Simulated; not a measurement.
Output of a run (abridged):

```
WARN the atoms were moved onto the symmetric positions of the space group found under crystal.symmetry.tolerance 1.0e-5 (fractional …
WARN dft: RAYON_NUM_THREADS=1 ignored (pool sized by the plan → 1); use --threads N
Pseudopotentials: kind: paw
Pseudopotential: Pd, paw, valence charge 18
Crystal: 12 atoms, lattice volume = 498.450 Å³
Basis set: ecut = 420.4159175005146 eV, 9781 PW (Γ), exchange–correlation on 80×80×250 points (8 copies of the dense FFT grid, shifted against one another)
Bands: 130, of which v1, the nominal top of the filled ones, is band 108 counted from 1 (107 counted from 0)
Symmetry: 24 space group operations
k-points: 8 of 49 (time reversal used)
Initial density: superposition of atomic densities (neutral atoms: chi_scale 0, normalization atom)
Initial wavefunctions: pseudopotential atomic-orbital guess
Eigensolver: davidson
Functional: x = pbe(κ = 0.804, μ = 0.2195149727645171), c = pbe(β = 0.06672455060314922)
SCF iter   1: F=—  HF=-83681.983693 eV  |F-HF|=—  |Δ(HF+E_count)|=         —  Δρ=9.76e-2  dr2=5.73e1  ethr=3.10e-3  p=0.000 e·Å  D=3.23e-10 V/Å  ΔV_dip=-0.00 eV  dr2_dipole=5.73e-7  V_vac-E_F(+/−)=2.70/2.70 eV  ⟨swp⟩=6.4  Hψ=3926  notcnv=0  defer=17
all-band conjugate gradients solve this SCF's bands
efield: sawtooth ramp at fractional position 0.9500 (placed from the atoms, in the widest stretch of the axis that holds none …
preconditioner: auto → LDOS
SCF iter   2: F=—  HF=-83696.350217 eV  |F-HF|=—  |Δ(HF+E_count)|=    1.44e1  S|Δr|=    0.00e0  Δρ=1.43e-1  dr2=9.60e1  ethr=3.10e-3  p=0.007 e·Å  D=2.69e-3 V/Å  ΔV_dip=-0.05 eV  dr2_dipole=6.60e-5  V_vac-E_F(+/−)=10.39/10.44 eV  ⟨swp⟩=4.0  Hψ=2791  [...]
SCF iter   3: F=—  HF=-83671.762223 eV  |F-HF|=—  |Δ(HF+E_count)|=    2.46e1  S|Δr|=    0.00e0  Δρ=3.60e-2  dr2=7.26e0  ethr=3.10e-3  p=0.002 e·Å  D=8.79e-4 V/Å  ΔV_dip=-0.02 eV  dr2_dipole=1.21e-5  V_vac-E_F(+/−)=7.18/7.20 eV  ⟨swp⟩=3.0  Hψ=2653  [...]
SCF iter   4: F=—  HF=-83670.215502 eV  |F-HF|=—  |Δ(HF+E_count)|=    1.55e0  S|Δr|=    0.00e0  Δρ=5.61e-3  dr2=6.78e-1  ethr=3.10e-3  p=-0.000 e·Å  D=-9.66e-6 V/Å  ΔV_dip=0.00 eV  dr2_dipole=5.43e-5  V_vac-E_F(+/−)=5.37/5.37 eV  ⟨swp⟩=2.1  Hψ=1728  [...]
SCF iter   5: F=—  HF=-83670.191274 eV  |F-HF|=—  |Δ(HF+E_count)|=   2.42e-2  S|Δr|=    0.00e0  Δρ=4.71e-3  dr2=2.18e-1  ethr=3.14e-4  p=-0.000 e·Å  D=-5.98e-5 V/Å  ΔV_dip=0.00 eV  dr2_dipole=5.92e-5  V_vac-E_F(+/−)=5.30/5.30 eV  ⟨swp⟩=2.0  Hψ=1472  [...]
SCF iter   6: F=—  HF=-83670.187163 eV  |F-HF|=—  |Δ(HF+E_count)|=   4.11e-3  S|Δr|=    0.00e0  Δρ=1.90e-3  dr2=1.11e-1  ethr=1.01e-4  p=-0.000 e·Å  D=-2.35e-5 V/Å  ΔV_dip=0.00 eV  dr2_dipole=1.09e-5  V_vac-E_F(+/−)=5.15/5.15 eV  ⟨swp⟩=2.2  Hψ=1321  [...]
SCF iter   7: F=—  HF=-83670.181573 eV  |F-HF|=—  |Δ(HF+E_count)|=   5.59e-3  S|Δr|=    0.00e0  Δρ=1.19e-3  dr2=1.84e-2  ethr=5.13e-5  p=0.000 e·Å  D=7.31e-6 V/Å  ΔV_dip=-0.00 eV  dr2_dipole=5.17e-7  V_vac-E_F(+/−)=5.17/5.17 eV  ⟨swp⟩=1.5  Hψ=1023  [...]
SCF iter   8: F=—  HF=-83670.181191 eV  |F-HF|=—  |Δ(HF+E_count)|=   3.82e-4  S|Δr|=    0.00e0  Δρ=3.38e-4  dr2=1.15e-3  ethr=8.51e-6  p=-0.000 e·Å  D=-8.14e-6 V/Å  ΔV_dip=0.00 eV  dr2_dipole=9.50e-7  V_vac-E_F(+/−)=5.18/5.18 eV  ⟨swp⟩=1.5  Hψ=1030  [...]
SCF iter   9: F=—  HF=-83670.181138 eV  |F-HF|=—  |Δ(HF+E_count)|=   5.33e-5  S|Δr|=    0.00e0  Δρ=7.51e-5  dr2=6.32e-5  ethr=5.32e-7  p=0.000 e·Å  D=4.23e-6 V/Å  ΔV_dip=-0.00 eV  dr2_dipole=4.07e-7  V_vac-E_F(+/−)=5.20/5.20 eV  ⟨swp⟩=2.0  Hψ=1347  [...]
SCF iter  10: F=—  HF=-83670.181082 eV  |F-HF|=—  |Δ(HF+E_count)|=   5.61e-5  S|Δr|=    0.00e0  Δρ=2.04e-5  dr2=4.86e-6  ethr=2.93e-8  p=-0.000 e·Å  D=-9.21e-6 V/Å  ΔV_dip=0.00 eV  dr2_dipole=3.39e-7  V_vac-E_F(+/−)=5.20/5.20 eV  ⟨swp⟩=2.0  Hψ=1505  [...]
SCF iter  11: F=—  HF=-83670.181082 eV  |F-HF|=—  |Δ(HF+E_count)|=   3.08e-7  S|Δr|=    0.00e0  Δρ=9.32e-6  dr2=7.52e-7  ethr=2.25e-9  p=0.000 e·Å  D=5.78e-6 V/Å  ΔV_dip=-0.00 eV  dr2_dipole=5.20e-8  V_vac-E_F(+/−)=5.20/5.21 eV  ⟨swp⟩=2.0  Hψ=1413  [...]
SCF iter  12: F=—  HF=-83670.181082 eV  |F-HF|=—  |Δ(HF+E_count)|=   1.70e-9  S|Δr|=    0.00e0  Δρ=2.82e-6  dr2=1.68e-7  ethr=3.48e-10  p=-0.000 e·Å  D=-2.12e-6 V/Å  ΔV_dip=0.00 eV  dr2_dipole=3.38e-8  V_vac-E_F(+/−)=5.20/5.20 eV  ⟨swp⟩=3.4  Hψ=1838 [...]
SCF iter  13: F=-83670.181082 eV  HF=-83670.181082 eV  |F-HF|=5.08e-8  |Δ(HF+E_count)|=   7.30e-8  S|Δr|=    0.00e0  Δρ=1.59e-6  dr2=5.39e-8  ethr=4.63e-11  p=-0.000 e·Å  D=-1.57e-7 V/Å  ΔV_dip=0.00 eV  dr2_dipole=1.68e-8  V_vac-E_F(+/−)=5.20/5.20 [...]
SCF 1 converged in 13 iterations: F = -83670.181082 eV  dr2 = 5.39e-8
SCF converged after 13 iterations
Stability not checked (fill_not_monotonic)
Free energy (F): -83670.181082 eV
Harris-Foulkes:  -83670.181082 eV  (|F-HF|=5.08e-8)
Internal energy: -83670.207390 eV  (E = F + TS)
E sigma→0 (E₀):  -83670.189852 eV
Entropy (-TS):   0.026308 eV (2.192 meV/atom)
Fermi energy:    3.603504 eV
Dipole field:    D = -0.000110 V/Å  (p = -0.000304 e·Å, saw-weighted, corrected)
Work function:   Φ+ = 5.2060 eV   Φ− = 5.2040 eV
Levels:          The Fermi level and band energies are counted from a zero that moves with the ramp; work functions are not
--- Per-component energies (eV) ---
  E_band       = -5053.654322
  E_kinetic    = 5376.459191
  E_local      = -226384.270538  (includes V_loc(G=0)·N_el)
  E_nonlocal   = 4453.529477
  E_hartree    = 109357.762138
  E_xc         = -1651.603569
  E_vxc        = -2087.092648  (∫ρ·V_xc dr)
  E_paw        = -45735.098121  (= ΣΔE_a)
  E_vpaw       = -5127.819645  (= ΣTr[D̂ρ^β])
  E_aug_tail   = 0.002876  (compensation charges beyond the density's cutoff)
  E_efield     = 0.000000  (sawtooth field / dipole correction)
  E_vefield    = 0.000000  (∫n·V_field dr)
  E_ewald      = 70913.011154
  E_smearing   = 0.026308  (= −TS)
  E_closure    = 0.000000  (closes the sum)
  Σ components = -83670.181082   (vs F -83670.181082, Δ=0.00e0)
--- Forces (eV/Å), atoms counted from 1 ---
  atom   1  Pd     0.00000000     0.00000000    -0.08925057
  atom   2  Pd     0.00000000     0.00000000    -0.08925057
  atom   3  Pd    -0.00000000     0.00000000    -0.08925057
  atom   4  Pd     0.00000000     0.00000000    -0.08925057
  atom   5  Pd     0.00000000    -0.00000000    -0.00054119
  atom   6  Pd    -0.00000000    -0.00000000    -0.00054119
  atom   7  Pd    -0.00000000    -0.00000000    -0.00054119
  atom   8  Pd    -0.00000000    -0.00000000    -0.00054119
  atom   9  Pd     0.00000000    -0.00000000     0.08979208
  atom  10  Pd     0.00000000    -0.00000000     0.08979208
  atom  11  Pd    -0.00000000    -0.00000000     0.08979208
  atom  12  Pd     0.00000000    -0.00000000     0.08979208
  max |Σ_I F_I| component: 1.30e-6 eV/Å
--- Band table (eV; the first three rows and the last of 8) ---
  k-point 0: bands = ["-80.4092", "-80.3780", "-80.3780", "-80.3780", "-80.0248", "-80.0240", "-79.9939", "-79.9939", "-79.9939", "-79.9938", "-79.9938", "-79.9938", "-46.2640", "-46.2640", "-46.2640", "-46.1565", "-46.1287", "-46.1287", "-46.1287", [...]
  k-point 1: bands = ["-80.4076", "-80.3796", "-80.3780", "-80.3780", "-80.0233", "-80.0225", "-79.9955", "-79.9953", "-79.9939", "-79.9939", "-79.9938", "-79.9938", "-46.2564", "-46.2564", "-46.2504", "-46.1541", "-46.1277", "-46.1268", "-46.1268", [...]
  k-point 2: bands = ["-80.4033", "-80.3839", "-80.3780", "-80.3780", "-80.0190", "-80.0183", "-79.9998", "-79.9995", "-79.9939", "-79.9939", "-79.9938", "-79.9938", "-46.2366", "-46.2366", "-46.2124", "-46.1476", "-46.1274", "-46.1228", "-46.1228", [...]
  k-point 7: bands = ["-80.3938", "-80.3875", "-80.3875", "-80.3743", "-80.0096", "-80.0091", "-80.0034", "-80.0034", "-80.0031", "-80.0031", "-79.9903", "-79.9903", "-46.2013", "-46.1648", "-46.1648", "-46.1598", "-46.1347", "-46.1280", "-46.1280", [...]
```

The structure:

```
CELL_PARAMETERS angstrom
      5.57425     0.00000     0.00000
      2.78712     4.82744     0.00000
      0.00000     0.00000    18.52330
ATOMIC_POSITIONS crystal
  Pd 0.71667 0.71667 0.37790
  Pd 0.21667 0.21667 0.37790
  Pd 0.71667 0.21667 0.37790
  Pd 0.21667 0.71667 0.37790
  Pd 0.38333 0.38333 0.50000
  Pd 0.88333 0.88333 0.50000
  Pd 0.38333 0.88333 0.50000
  Pd 0.88333 0.38333 0.50000
  Pd 0.05000 0.05000 0.62210
  Pd 0.55000 0.55000 0.62210
  Pd 0.05000 0.55000 0.62210
  Pd 0.55000 0.05000 0.62210
```

Write an input that gives this output.

Other spellings and defaults could give the same log, and not every line can be read from it. The input that was run (DFT, PBE, plane waves, PAW files):

Input:
```yaml
crystal:
  lattice:
    - [5.57424600, 0.00000000, 0.00000000]
    - [2.78712300, 4.82743900, 0.00000000]
    - [0.00000000, 0.00000000, 18.52330000]
  atoms:
    - { symbol: Pd, position: [0.71666700, 0.71666700, 0.37790200] }
    - { symbol: Pd, position: [0.21666700, 0.21666700, 0.37790200] }
    - { symbol: Pd, position: [0.71666700, 0.21666700, 0.37790200] }
    - { symbol: Pd, position: [0.21666700, 0.71666700, 0.37790200] }
    - { symbol: Pd, position: [0.38333300, 0.38333300, 0.50000300] }
    - { symbol: Pd, position: [0.88333300, 0.88333300, 0.50000300] }
    - { symbol: Pd, position: [0.38333300, 0.88333300, 0.50000300] }
    - { symbol: Pd, position: [0.88333300, 0.38333300, 0.50000300] }
    - { symbol: Pd, position: [0.05000000, 0.05000000, 0.62209800] }
    - { symbol: Pd, position: [0.55000000, 0.55000000, 0.62209800] }
    - { symbol: Pd, position: [0.05000000, 0.55000000, 0.62209800] }
    - { symbol: Pd, position: [0.55000000, 0.05000000, 0.62209800] }
basis:
  ecutwfc: 30.9 Ry
kpoints:
  mp_grid: { grid: [7, 7, 1] }
hamiltonian:
  xc: pbe
  pseudopotentials: { paw: { folder: ./paw }, kind: paw }
efield:
  axis: 3
  dipole_correction: true
scf:
  occupations: { method: cold, width: 0.0073 Ry }
output:
  forces: true
  eigenvalues: true
```

The starting cell comes from a database of computed structures (which also holds hypothetical and non-ambient phases and stackings), without a prior relaxation at this level. The slab is cut from that crystal, and its faces are unrelaxed. Its lattice was rescaled in the plane by a random factor within 2.5 % of one. Spin polarisation is off.

The program is a quantum-chemistry and plane-wave code.
